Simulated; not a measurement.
## Habitual settings against a tight run: Nb3Sn (P1, 8 atoms in the cell)

Self-consistent single point.

```
CELL_PARAMETERS angstrom
      5.32456     0.00000     0.00000
      0.00000     5.32456     0.00000
      0.00000     0.00000     5.32456
ATOMIC_POSITIONS crystal
  Nb 0.24862 0.99997 0.48795
  Nb 0.75376 0.00961 0.49118
  Nb 0.47003 0.75339 0.00474
  Nb 0.51390 0.28467 0.01184
  Nb 0.01967 0.48618 0.75885
  Nb 0.00356 0.50862 0.25141
  Sn 0.98920 0.97856 0.99484
  Sn 0.50126 0.47900 0.49920
```

Method: LDA (PW92), PAW files made with PBE (plane waves).

Base settings: basis.ecutwfc = 420 eV; kpoints.mp_grid.grid = 4 4 4; hamiltonian.xc = lda; hamiltonian.pseudopotentials = {kind: paw} (the program's default PAW files); scf.occupations.method = gaussian; scf.occupations.width = 0.1 eV.

Tight run (finer mesh or higher cutoff; not a proven limit): basis.ecutwfc: 420 eV → 590 eV; kpoints.mp_grid.grid: 4 4 4 → 6 6 6; scf.convergence.dr2_threshold: default (1e-07 eV) → 1e-09 eV. It gave Fermi level (on the code's own zero) 16.59 eV; pressure -8.06 GPa; largest force (vector length) 1.559 eV/Å.

Quick runs, as changes from the base:
- A: the base itself
- B: basis.ecutwfc: 420 eV → 250 eV; kpoints.mp_grid.grid: 4 4 4 → 6 6 6; scf.occupations.method: gaussian → methfessel_paxton; scf.occupations.width: 0.1 eV → 0.2 eV
- C: basis.ecutwfc: 420 eV → 250 eV; kpoints.mp_grid.grid: 4 4 4 → 3 3 3; scf.occupations.method: gaussian → fermi_dirac; scf.occupations.width: 0.1 eV → 0.2 eV
- D: basis.ecutwfc: 420 eV → 335 eV; kpoints.mp_grid.grid: 4 4 4 → 6 6 6; hamiltonian.xc: lda → pbesol; scf.convergence.dr2_threshold: default (1e-07 eV) → 0.0001 eV [PBEsol]

Energies are extrapolated to zero smearing width, which holds to low order in the width alone.

Dashes: energy of D, another energy zero.

† marks runs with another functional, U, potentials or spin treatment: their distance from the tight run is not a convergence error alone.

The count of work is k-points × plane waves × bands × iterations; it is no time. 

Pressures in the table are the program's without its Pulay estimate, at a fixed set of plane waves; the tight run's value above holds the estimate.

The starting cell comes from a database of computed structures (which also holds hypothetical and non-ambient phases and stackings), without a prior relaxation at this level. Its atoms were displaced at random from the sites of space group no. 223. Spin polarisation is off. In the base run, with a pressure of about -8 GPa the cell is away from its equilibrium volume at this level. In the base run, forces exceed 1 eV/Å.

| run | energy less tight (meV/atom) | pressure less tight (GPa) | largest miss in a force vector (eV/Å) | count of work / tight |
|---|---|---|---|---|
| A | -1.0 | -0.14 | 0.083 | 0.17 |
| B | 302.4 | -18.32 | 0.097 | 0.24 |
| C | 293.3 | -18.04 | 0.423 | 0.031 |
| D† | – | 3.22 | 0.135 | 0.33 |

Among the runs at the tight run's level, the energy misses run from 1.0 to 302.4 meV/atom.

Left out of this page: 2 runs of the series outside the window shown, repeating another row's setting, or not comparable.

Keys are those of the program.
